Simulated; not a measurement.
Starting geometry of a relaxation of a model of amorphous indium oxide (In28O42), as a machine-learned potential (CHGNet) left it. It is a model cell: composition and starting density were chosen by hand, and all elements were melted together.

```
CELL_PARAMETERS angstrom
     10.13652     0.00000     0.00000
      0.00000    10.13652     0.00000
      0.00000     0.00000    10.13652
ATOMIC_POSITIONS crystal
  In 0.49577 0.12324 0.12345
  In 0.33902 0.81836 0.31261
  In 0.65951 0.05399 0.72388
  In 0.56837 0.66291 0.46766
  In 0.42529 0.81799 0.70893
  In 0.81106 0.28928 0.18683
  In 0.14770 0.46704 0.34030
  In 0.66038 0.33986 0.90894
  In 0.15297 0.09376 0.17336
  In 0.77099 0.68504 0.75910
  In 0.81112 0.39031 0.60518
  In 0.73058 0.93103 0.33676
  In 0.18923 0.27142 0.60257
  In 0.46142 0.07565 0.47063
  In 0.54104 0.80023 0.04460
  In 0.03817 0.79758 0.34152
  In 0.48158 0.46243 0.20888
  In 0.47973 0.41220 0.62185
  In 0.34649 0.11760 0.83962
  In 0.87743 0.91556 0.00193
  In 0.98567 0.17800 0.85856
  In 0.17662 0.63340 0.65684
  In 0.28440 0.40620 0.96600
  In 0.18001 0.80002 0.96414
  In 0.98529 0.51723 0.94381
  In 0.95394 0.16561 0.43329
  In 0.82578 0.65662 0.17473
  In 0.02959 0.92209 0.67408
  O  0.59792 0.28023 0.20872
  O  0.20781 0.82681 0.73857
  O  0.20259 0.71749 0.43923
  O  0.54931 0.13610 0.91265
  O  0.38413 0.25664 0.52227
  O  0.72648 0.72358 0.35320
  O  0.49884 0.44725 0.99316
  O  0.95910 0.24367 0.64138
  O  0.46653 0.84612 0.47810
  O  0.36821 0.04035 0.28539
  O  0.18842 0.58617 0.88437
  O  0.88380 0.86348 0.20744
  O  0.08212 0.33570 0.95362
  O  0.94621 0.13048 0.22366
  O  0.96263 0.72322 0.68050
  O  0.30252 0.17754 0.04450
  O  0.64681 0.28201 0.69797
  O  0.83337 0.33254 0.40130
  O  0.15516 0.10165 0.73157
  O  0.13003 0.46465 0.54945
  O  0.82422 0.48243 0.81157
  O  0.06695 0.00672 0.98283
  O  0.81236 0.21708 0.98063
  O  0.97531 0.95761 0.47380
  O  0.46363 0.69068 0.20037
  O  0.39737 0.61559 0.65480
  O  0.67405 0.55289 0.61234
  O  0.38334 0.86900 0.93067
  O  0.73120 0.74881 0.98291
  O  0.86133 0.00218 0.79571
  O  0.98543 0.72413 0.99468
  O  0.82070 0.47326 0.08860
  O  0.63497 0.83901 0.73251
  O  0.61960 0.95925 0.15772
  O  0.14167 0.24575 0.37967
  O  0.67383 0.05688 0.49001
  O  0.44771 0.02691 0.67960
  O  0.48870 0.48569 0.41391
  O  0.33022 0.32584 0.77260
  O  0.17807 0.87171 0.18606
  O  0.99880 0.60011 0.28318
  O  0.27579 0.45035 0.17836
```

These are PBE, scalar-relativistic without spin-orbit coupling (plane waves to 420 eV, PAW) values and carry that method's errors. Sampling: the zone centre alone; Fermi-Dirac width 0.02 eV; no spin polarisation. The cell may change its shape at fixed volume.

Cut-offs for bonds: In-In 3.12 Å, In-O 2.70 Å, O-O 1.58 Å. Two cations that share two anions don't count as bonded, nor two that share one unless they lie closer than In-In 3.04 Å.

Question: What does the relaxation do?

Answer: The energy falls by 52 meV/atom in 48 steps, and the largest force component goes from 0.33 to 0.018 eV/Å. Self-consistency was reached. Stress components of up to 2.3 GPa stay. Mean coordination at one set of cut-offs (metal atoms count anions alone where O, N, F or Cl are present): In 5.25 to 5.32, O 3.50 to 3.55.

Question: How do the atoms move (Å, apart from the cell's own change and a common shift)?

Answer: 
```
atom     dx     dy     dz
----  -----  -----  -----
O34   -0.29  -2.00  -1.27
O40   -0.71  -0.80   1.16
O42   -1.53  -0.04   0.34
O60    1.36  -0.39   0.51
O49    0.98   0.62  -0.64
O41    0.29  -0.05  -1.04
O59    0.00   0.70   0.82
O51    0.01   1.00  -0.36
O31    0.12   0.84   0.56
O38    0.93  -0.09   0.33
O50   -0.66   0.58   0.39
O67    0.70   0.00   0.65
In4    0.60  -0.10  -0.61
O63   -0.48  -0.29  -0.63
In15   0.15  -0.79  -0.23
O43   -0.03   0.40  -0.72
In7   -0.57  -0.42  -0.35
O44    0.16  -0.77   0.02
O29   -0.24   0.13  -0.73
O39   -0.39   0.00   0.65
O45   -0.05   0.75  -0.07
O35    0.08   0.73  -0.04
O37    0.65  -0.21  -0.22
O56    0.08  -0.67   0.13
In27   0.58  -0.23   0.05
O62    0.25  -0.31  -0.48
In25  -0.13  -0.56  -0.21
O54   -0.47  -0.17   0.33
In12  -0.50   0.23  -0.09
O57    0.30  -0.33  -0.33
In14   0.10   0.40   0.37
In8   -0.53  -0.04  -0.07
O55    0.29   0.34  -0.31
O69    0.39   0.24   0.29
In6   -0.32   0.39   0.12
In23   0.08   0.51  -0.02
In26  -0.50  -0.05   0.01
O30   -0.25  -0.17   0.38
In13  -0.34   0.23   0.25
In16  -0.13   0.10   0.42
In3    0.01  -0.45   0.05
In28   0.41   0.11  -0.15
In22  -0.36   0.04  -0.26
O52    0.27   0.35  -0.02
O33   -0.21   0.16   0.35
In24   0.05  -0.23   0.37
O64    0.09   0.20   0.36
O46    0.31   0.28  -0.05
In1    0.22  -0.30  -0.16
O68    0.14   0.14   0.32
In11   0.19   0.32  -0.06
In10   0.15   0.16  -0.29
In2    0.22   0.15   0.22
In18  -0.06   0.33  -0.02
In5   -0.21  -0.23   0.12
O61   -0.18  -0.22   0.13
O32    0.21  -0.11  -0.20
In20  -0.31  -0.02   0.00
O65   -0.17  -0.23   0.05
O70   -0.01  -0.28  -0.04
O48   -0.08  -0.05  -0.26
In21  -0.23  -0.06  -0.04
In9   -0.13  -0.17   0.00
O36   -0.20   0.00  -0.05
O66   -0.03   0.18   0.06
In17  -0.06   0.16   0.03
In19  -0.06   0.15  -0.03
O53    0.04   0.02   0.15
O58    0.01  -0.10   0.04
O47    0.00   0.02   0.02
```
